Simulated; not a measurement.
## V3Ge, pressure series

Base system: V3Ge in the A15 (Cr3Si type) structure (space group Pm-3n, No. 223; a = 4.705 Å).

Cell and atoms are relaxed at each pressure.

Method: PBEsol, PAW, 420 eV (without spin-orbit coupling).

```json
[
 {"pressure (GPa)": "-2", "volume per atom (Å³/atom)": "13.149"},
 {"pressure (GPa)": "-1", "volume per atom (Å³/atom)": "?"},
 {"pressure (GPa)": "0", "volume per atom (Å³/atom)": "13.015"},
 {"pressure (GPa)": "0.3", "volume per atom (Å³/atom)": "12.995"},
 {"pressure (GPa)": "0.7", "volume per atom (Å³/atom)": "12.971"},
 {"pressure (GPa)": "1.5", "volume per atom (Å³/atom)": "12.920"},
 {"pressure (GPa)": "3", "volume per atom (Å³/atom)": "12.828"},
 {"pressure (GPa)": "7.5", "volume per atom (Å³/atom)": "12.571"},
 {"pressure (GPa)": "10", "volume per atom (Å³/atom)": "12.438"}
]
```

### Question
Fit the third-order Birch–Murnaghan form P(V) = (3B₀/2)[(V₀/V)^(7/3) − (V₀/V)^(5/3)]·[1 + (3/4)(B₀′ − 4)((V₀/V)^(2/3) − 1)] (squares taken in P) to the rows shown and predict the withheld row.

### Answer
Least squares on the printed values gives V₀ = 13.015 Å³/atom, B₀ = 201 GPa, B₀′ = 4.1; this predicts 13.081 Å³/atom, and the run gives 13.082 Å³/atom, in agreement.

Load acts through the strain it causes; cell and atoms are relaxed under it. Stability against distortions was not tested. No other phases were tried under pressure. Starting moments died away, wholly or in part, for the base; another magnetic solution may exist. The final runs are not spin-polarised.
